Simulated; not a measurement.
# A computed series for ScAl3: response to strain

Start from ScAl$_{3}$ in the Cu3Au type structure (space group Pm-3m, No. 221; relaxed with 0.1 eV smearing).

```yaml
crystal:
  lattice:
    - [4.10667, 0.00000, 0.00000]
    - [0.00000, 4.10667, 0.00000]
    - [0.00000, 0.00000, 4.10667]
  atoms:
    - { symbol: Sc, position: [0.00000, 0.00000, 0.00000] }
    - { symbol: Al, position: [0.00000, 0.50000, 0.50000] }
    - { symbol: Al, position: [0.50000, 0.00000, 0.50000] }
    - { symbol: Al, position: [0.50000, 0.50000, 0.00000] }
```

Cartesian axes are those of the cell as printed.

Strains are applied to the cell and any free atomic positions relax; under biaxial strain the out-of-plane vector relaxes too.

Calculations: PBE, without spin-orbit coupling.

Notes on the quantities. energy relative to the base: free energy F; in-plane stress: mean in-plane stress (compression positive).

| case | energy relative to the base | ratio −ε⊥/ε∥ | in-plane stress |
|---|---|---|---|
| base | 0 meV/atom | – | – |
| biaxial strain −3.00 %, plane normal [001], relaxed out of plane | +21 meV/atom | 0.45 | +7.0 GPa |
| biaxial strain −2.40 %, plane normal [001], relaxed out of plane | +13 meV/atom | 0.45 | +5.4 GPa |
| biaxial strain −1.80 %, plane normal [001], relaxed out of plane | +7.4 meV/atom | 0.45 | +4.0 GPa |
| biaxial strain −1.20 %, plane normal [001], relaxed out of plane | +3.3 meV/atom | 0.44 | +2.6 GPa |
| biaxial strain −0.60 %, plane normal [001], relaxed out of plane | +0.8 meV/atom | – | +1.2 GPa |

No phonon test of stability was made. The final runs are not spin-polarised.
